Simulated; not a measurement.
Consider the following.

```
TlBr
1.0
   -0.46818     3.21868     3.26080
    3.21868    -0.46818     3.26080
    2.75050     2.75050     0.00000
Tl Br
1 1
Direct
  0.00000   0.00000   0.00000
  0.50000   0.50000   0.50000
```

Level of theory: PBEsol with spin-orbit coupling, rigid bands (plane waves, PAW). Condition of this run: uniaxial stress along [110] of 2 GPa (compression positive) (the target of the relaxation). Cell: cell and atoms relaxed with PBEsol, then loaded as said. The structure is rock-salt-type TlBr, strongly sheared by the load to orthorhombic Immm, not the CsCl-type phase found at ambient conditions.

Problem. What conductivity effective mass do dilute electrons have at 300 K?

Solution. 0.21 (x), 0.21 (y), 0.58 (z) mₑ.

Problem. What conductivity effective mass do dilute holes have at 300 K?

Solution. 0.31 (x), 0.31 (y), 0.39 (z) mₑ, from the diagonal of the conductivity tensor. x and y are not principal axes here: holes are much heavier along the load axis [110] than across it in the xy plane.

Problem. And the band gap?

Solution. 0.75 eV at this level; semilocal functionals usually fall short of the measured gap.

Rigid bands, one relaxation time for all states, no polarons.
